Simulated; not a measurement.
Take AlAs in the zinc blende structure (space group F-43m, No. 216; a = 5.674 Å) as the base.

It is then changed as follows: Ga replaces 25.0 % of the Al, ordered in a cell of 8 atoms (starting symmetry P-4m2) and fully relaxed.

Levels (PAW, earlier PAW set): PBEsol (420 eV, no SOC); HSE06 (420 eV, no SOC); PBEsol+SOC (420 eV, with spin-orbit coupling).

At the geometry relaxed with PBEsol, these levels gave the following band gaps, in shuffled order: (a) 1.23 eV, (b) 2.07 eV, (c) 1.33 eV.

Match each gap to its level.

(a) PBEsol+SOC; (b) HSE06; (c) PBEsol.

Single points use the geometry relaxed with PBEsol. HSE06 was sampled on its mesh, a few special points and the semilocal edge points, so its gap is an upper bound. The spin-orbit shifts are approximate. These are small ordered cells, not random alloys; other orderings at the same x differ. No phonon test of stability was made.
